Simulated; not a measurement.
Band offsets of CuI against CuBr

Offsets in eV, CuI less CuBr, by the potential line-up in superlattices of n layers of CuBr and m of CuI; cells without a usable line-up are left out; lattices are PBE's; HSE06 edges stand on the PBE line-up; where a layer carries a field, the mean of both interfaces. Materials are held in the type named, stable or not.

The numbers are results of PBE (plane waves to 420 eV, PAW), not measurements. Scalar-relativistic, without spin–orbit coupling; PBE gaps are too small against experiment; with elements this heavy it can move edges by tenths of an eV.

| type and plane | in-plane lattice | n/m | interfaces | ΔEv PBE | ΔEc PBE | ΔEv HSE06 | ΔEc HSE06 |
|---|---|---|---|---|---|---|---|
| (1) zinc blende (110) | CuI | 7/7 | plain | +0.04 | +0.87 | – | – |
| (2) zinc blende (110) | InP | 7/7 | plain | +0.08 | +0.89 | – | – |
| (3) zinc blende (111) | CuBr | 4/5 | plain | ? | – | – | – |
| (4) zinc blende (111) | CuI | 4/5 | plain | +0.04 | – | – | – |

Task: Complete the blanks.

Result: 
- (3) zinc blende (111), ΔEv PBE: +0.25
